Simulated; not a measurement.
A periodic model of silicon, Ga on a Si site: The frame is taken from a snapshot of dynamics held at 900 K (mean kinetic temperature of the stretch 870 K), run with the CHGNet potential and a short-range wall. The name is that of the starting crystal, which the dynamics can distort; the cell is held at a set size, which can lie a per cent or two off the relaxed lattice, and any defect was built in by hand and is neutral. The stretch lasted under a few ps.

```yaml
crystal:
  lattice:
    - [11.08588, 0.00000, 0.00000]
    - [0.00000, 11.08588, 0.00000]
    - [0.00000, 0.00000, 11.08588]
  atoms:
    - { symbol: Si, position: [0.97874, 0.00031, 0.21352] }
    - { symbol: Si, position: [0.10793, 0.37199, 0.13577] }
    - { symbol: Si, position: [0.00984, 0.23459, 0.99269] }
    - { symbol: Si, position: [0.12096, 0.11628, 0.36723] }
    - { symbol: Si, position: [0.24313, 0.98815, 0.98719] }
    - { symbol: Si, position: [0.36069, 0.38316, 0.38313] }
    - { symbol: Si, position: [0.25352, 0.24204, 0.24609] }
    - { symbol: Si, position: [0.36491, 0.11056, 0.12144] }
    - { symbol: Si, position: [0.98157, 0.01112, 0.74927] }
    - { symbol: Si, position: [0.12591, 0.35728, 0.62018] }
    - { symbol: Si, position: [0.00524, 0.24851, 0.47812] }
    - { symbol: Si, position: [0.11295, 0.11388, 0.85215] }
    - { symbol: Si, position: [0.26829, 0.00781, 0.48421] }
    - { symbol: Si, position: [0.37812, 0.37311, 0.87869] }
    - { symbol: Si, position: [0.25395, 0.25391, 0.75055] }
    - { symbol: Si, position: [0.35823, 0.12683, 0.62430] }
    - { symbol: Si, position: [0.99113, 0.50638, 0.25245] }
    - { symbol: Si, position: [0.14122, 0.86745, 0.12456] }
    - { symbol: Si, position: [0.00756, 0.75277, 0.99006] }
    - { symbol: Si, position: [0.13098, 0.64024, 0.37998] }
    - { symbol: Si, position: [0.25134, 0.47904, 0.02148] }
    - { symbol: Si, position: [0.40828, 0.88312, 0.37434] }
    - { symbol: Si, position: [0.25389, 0.74531, 0.26111] }
    - { symbol: Si, position: [0.37048, 0.62738, 0.12635] }
    - { symbol: Ga, position: [0.99954, 0.47564, 0.77557] }
    - { symbol: Si, position: [0.11941, 0.91310, 0.61993] }
    - { symbol: Si, position: [0.02124, 0.77368, 0.51433] }
    - { symbol: Si, position: [0.12787, 0.61969, 0.89215] }
    - { symbol: Si, position: [0.25219, 0.50100, 0.49831] }
    - { symbol: Si, position: [0.37399, 0.89488, 0.86447] }
    - { symbol: Si, position: [0.25461, 0.76315, 0.75226] }
    - { symbol: Si, position: [0.37620, 0.62518, 0.61748] }
    - { symbol: Si, position: [0.51073, 0.99850, 0.21670] }
    - { symbol: Si, position: [0.62203, 0.38133, 0.13875] }
    - { symbol: Si, position: [0.49778, 0.26995, 0.01456] }
    - { symbol: Si, position: [0.63294, 0.12528, 0.39131] }
    - { symbol: Si, position: [0.74183, 0.99957, 0.97114] }
    - { symbol: Si, position: [0.87095, 0.37020, 0.37377] }
    - { symbol: Si, position: [0.75275, 0.25723, 0.26438] }
    - { symbol: Si, position: [0.83232, 0.12287, 0.12963] }
    - { symbol: Si, position: [0.49436, 0.02592, 0.76251] }
    - { symbol: Si, position: [0.61321, 0.37706, 0.61791] }
    - { symbol: Si, position: [0.48559, 0.23570, 0.48828] }
    - { symbol: Si, position: [0.62781, 0.14403, 0.87726] }
    - { symbol: Si, position: [0.74460, 0.98158, 0.49698] }
    - { symbol: Si, position: [0.87518, 0.34352, 0.88793] }
    - { symbol: Si, position: [0.74654, 0.26315, 0.75148] }
    - { symbol: Si, position: [0.87399, 0.14226, 0.62378] }
    - { symbol: Si, position: [0.50251, 0.50323, 0.25947] }
    - { symbol: Si, position: [0.62422, 0.88822, 0.08292] }
    - { symbol: Si, position: [0.49117, 0.76275, 0.96347] }
    - { symbol: Si, position: [0.64680, 0.60992, 0.38650] }
    - { symbol: Si, position: [0.76761, 0.48855, 0.00273] }
    - { symbol: Si, position: [0.88867, 0.86102, 0.37883] }
    - { symbol: Si, position: [0.73922, 0.74771, 0.24234] }
    - { symbol: Si, position: [0.86165, 0.61631, 0.11689] }
    - { symbol: Si, position: [0.50841, 0.48723, 0.75021] }
    - { symbol: Si, position: [0.62706, 0.89927, 0.65512] }
    - { symbol: Si, position: [0.51736, 0.74703, 0.50657] }
    - { symbol: Si, position: [0.63361, 0.61918, 0.86248] }
    - { symbol: Si, position: [0.76348, 0.49258, 0.51436] }
    - { symbol: Si, position: [0.88109, 0.88832, 0.86633] }
    - { symbol: Si, position: [0.75531, 0.75358, 0.76451] }
    - { symbol: Si, position: [0.86632, 0.61806, 0.64515] }
```

All values below come from PBE, scalar-relativistic without spin-orbit coupling (plane waves to 420 eV, PAW). Sampling: a 2×2×2 Γ-centred mesh; Fermi-Dirac width 0.02 eV; collinear spin, started from a total moment of 1 μB (the moments died out).

Task: What static pressure (without the ions' kinetic part) does the frame have on this sampling and cutoff?

Result: -1.76 GPa

Task: Give the forces on the atoms.

Result: 
| atom | Fx | Fy | Fz |
|---|---|---|---|
| Si1 | 1.56 | -0.87 | 2.24 |
| Si2 | 0.93 | -1.07 | -0.39 |
| Si3 | -0.69 | -0.45 | 1.78 |
| Si4 | 0.12 | -0.34 | -1.44 |
| Si5 | -0.55 | 1.39 | 0.51 |
| Si6 | 1.91 | -1.76 | -2.19 |
| Si7 | -1.08 | 0.65 | 0.64 |
| Si8 | 0.24 | 1.42 | -0.97 |
| Si9 | 0.15 | 0.34 | -2.64 |
| Si10 | -0.32 | 1.67 | -0.07 |
| Si11 | 0.01 | -0.48 | 1.67 |
| Si12 | 2.44 | 1.25 | 2.20 |
| Si13 | -1.39 | -0.58 | 0.04 |
| Si14 | -0.37 | 0.46 | 0.15 |
| Si15 | -0.81 | -0.61 | 0.00 |
| Si16 | 1.77 | 0.30 | 0.29 |
| Si17 | 0.05 | 0.49 | 0.38 |
| Si18 | -1.82 | 0.09 | -0.16 |
| Si19 | -0.78 | 0.19 | 1.38 |
| Si20 | -1.23 | -1.43 | 0.86 |
| Si21 | -0.21 | 1.50 | -0.89 |
| Si22 | -0.81 | -1.02 | -0.69 |
| Si23 | 1.50 | 1.51 | -0.70 |
| Si24 | 0.97 | -0.06 | -0.33 |
| Ga25 | 0.54 | 0.89 | -1.22 |
| Si26 | 1.85 | -0.86 | 0.84 |
| Si27 | -1.47 | -2.52 | -0.39 |
| Si28 | 1.08 | -0.48 | -1.20 |
| Si29 | -1.81 | 0.71 | 1.39 |
| Si30 | -0.15 | -0.76 | -0.63 |
| Si31 | -1.06 | -0.77 | -0.82 |
| Si32 | 0.37 | 0.37 | 1.12 |
| Si33 | 0.23 | 0.56 | 2.16 |
| Si34 | 0.94 | 0.32 | -0.11 |
| Si35 | 0.07 | -2.31 | -0.28 |
| Si36 | -0.38 | -0.56 | -1.97 |
| Si37 | 1.16 | 1.61 | 0.55 |
| Si38 | 1.71 | 1.81 | 0.96 |
| Si39 | -2.39 | -0.95 | -0.85 |
| Si40 | 1.91 | -0.25 | -1.66 |
| Si41 | 0.17 | 0.34 | -1.20 |
| Si42 | 0.85 | -1.47 | -0.66 |
| Si43 | 0.02 | 1.41 | 1.22 |
| Si44 | -1.20 | 0.60 | 0.09 |
| Si45 | 1.13 | 0.91 | 0.86 |
| Si46 | -0.34 | 1.55 | 0.06 |
| Si47 | -0.44 | -0.58 | -1.24 |
| Si48 | -0.74 | -0.53 | -1.03 |
| Si49 | -0.56 | 0.53 | 0.38 |
| Si50 | -0.89 | -2.69 | 1.82 |
| Si51 | 0.93 | -1.96 | 1.98 |
| Si52 | -1.36 | 1.25 | -0.76 |
| Si53 | -2.43 | -1.18 | -1.23 |
| Si54 | -1.24 | 0.87 | -1.53 |
| Si55 | 0.70 | 0.10 | -0.04 |
| Si56 | 1.92 | 2.41 | 1.21 |
| Si57 | -1.43 | 1.78 | -0.10 |
| Si58 | -0.13 | -1.76 | -1.06 |
| Si59 | 0.34 | 0.44 | 0.43 |
| Si60 | -0.50 | -0.36 | 1.55 |
| Si61 | -0.57 | -0.23 | -0.32 |
| Si62 | 0.01 | -2.19 | 1.48 |
| Si63 | -0.34 | 0.57 | -1.44 |
| Si64 | 1.92 | 0.78 | -0.02 |
(forces in eV/Å)
